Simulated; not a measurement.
The parent structure is NaF in the rock salt structure (space group Fm-3m, No. 225; a = 4.629 Å). Axes: x, y, z lie along the cube axes.

All numbers come from PBEsol/PAW, no spin-orbit coupling.

Before the change:

```
Item                             Value
-----------------------------  -------
Shortest interatomic distance  2.315 Å
Band gap                       6.20 eV
```

The change: uniaxial strain ε_zz = −0.50 %, all other strain components held at zero; the atoms relax in the strained cell.

Task: Predict the new band gap.

Result: The band gap grows by 0.026 eV to 6.22 eV.

Stability against distortions was not tested.
